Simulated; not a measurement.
Consider Mg2Sn (space group Fm-3m, No. 225; relaxed with 0.1 eV smearing).

```yaml
crystal:
  lattice:
    - [0.00000, 3.40879, 3.40879]
    - [3.40879, 0.00000, 3.40879]
    - [3.40879, 3.40879, 0.00000]
  atoms:
    - { symbol: Mg, position: [0.25000, 0.25000, 0.25000] }
    - { symbol: Mg, position: [0.75000, 0.75000, 0.75000] }
    - { symbol: Sn, position: [0.00000, 0.00000, 0.00000] }
```

Cartesian axes are those of the cell as printed.

The values are results of PBE (PAW; 420 eV plane waves; without spin-orbit coupling), not measurements.

Base values:

Pressure: 0.0 GPa

It is then changed as follows: tensile biaxial strain of 1.50 % in the plane normal to [001], as in epitaxy on a mismatched substrate; the out-of-plane cell vector and the atoms relax.

Question: Predict the new ratio −ε⊥/ε∥, energy relative to the base and pressure.

Answer: The ratio −ε⊥/ε∥ is 0.74; the energy increases by 2.7 meV/atom; the pressure (mean of the normal stresses, compression positive) goes from zero to -0.7 GPa.

Whether these cells are dynamically stable was not tested.
